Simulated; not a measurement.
**HgF2 under a change: biaxial strain −2.50 %, plane normal [111], relaxed out of plane**

Base system: HgF2 in the fluorite structure (space group Fm-3m, No. 225; a = 5.539 Å). Axes: x, y, z lie along the cube axes.

Perturbation: biaxial strain −2.50 %, plane normal [111], relaxed out of plane (Cartesian); in-plane vectors clamped, the third vector and the atoms free.

All numbers come from PBEsol, PAW, 420 eV (scalar-relativistic without spin-orbit coupling). Settings: 10×10×10 k-points, 0.05 eV Fermi–Dirac smearing.

- Volume per atom = 14.10 Å³ (base 14.16 Å³)
- Shortest interatomic distance = 2.362 Å (base 2.398 Å)
- Energy relative to the base (free energy F) = +2.7 meV/atom
- Pressure (mean of the normal stresses, compression positive) = 8.9 kbar (base 0.1 kbar)
- Band gap = 0.79 eV (base 0.80 eV)
- Gap character = direct at Γ (base direct at Γ)
- Electron mass = 0.33 mₑ out of plane, 0.28 mₑ in plane (at Γ) (base 0.27 mₑ (at Γ))
- Valence-band top at Γ (three highest levels, from the VBM) = 0.00, 0.00, -0.38 eV (base 0.00, 0.00, 0.00 eV)
- Out-of-plane strain = +4.74 %
- Ratio −ε⊥/ε∥ = 1.90
- Mean in-plane stress (compression positive) = +1.3 GPa

Final structure (turned so that z lies along the plane normal):

```
HgF2
1.0
    3.81858     0.00000     0.00000
    1.90929     3.30699     0.00000
    1.90929    -1.10233     3.34952
Hg F
1 2
Direct
  0.00000   0.00000   0.00000
  0.50203   0.24898   0.74695
  0.49797   0.75102   0.25305
```

With Hg present, leaving out spin-orbit coupling can change the band edges. Effective masses come from finite differences of ±0.01 Å⁻¹. Stability against distortions was not tested. k-point labels follow each cell's own Brillouin zone.
